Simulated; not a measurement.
zinc blende BP, (001) cell, strained to BAs (held in plane at the lattice of BAs): strain +5.75 and +5.75 % in plane, -2.49 % along the normal after relaxing.

```xyz
4
Lattice="3.4010 0.0000 0.0000 0.0000 3.4010 0.0000 0.0000 0.0000 4.4352" Properties=species:S:1:pos:R:3 pbc="T T T"
B      0.0000     0.0000     0.0000
P      1.7005     0.0000     1.1088
B      1.7005     1.7005     2.2176
P      0.0000     1.7005     3.3264
```

Levels used, each named beside its values: PBE (plane waves to 420 eV, PAW); PBE with spin-orbit coupling (plane waves to 420 eV, PAW); HSE06 (plane waves to 420 eV, PAW). Geometries and values that name no level are of the first. Values not marked SOC have no spin–orbit coupling; PBE gaps are too small against experiment. Its k-point mesh 9×9×7, Fermi–Dirac width 0.01 eV. HSE06 ran on meshes of its own (6×6×5); its edges and gaps are taken over the mesh and over extra points off it, mostly where PBE has its edges.

All levels ran on one geometry.

```
level     mesh    gap (eV)  valence edge over the mean potential (eV)  conduction edge (eV)
-------  -----  ----------  -----------------------------------------  --------------------
PBE      9×9×7        0.24                                       6.79                  7.03
HSE06    6×6×5  (withheld)                                 (withheld)            (withheld)
PBE+SOC  9×9×7        0.24                                       6.79                  7.03
```

Problem. Fill in the missing entries.

Solution. 
- HSE06, gap (eV): 0.90
- HSE06, valence edge over the mean potential (eV): 6.40
- HSE06, conduction edge (eV): 7.30
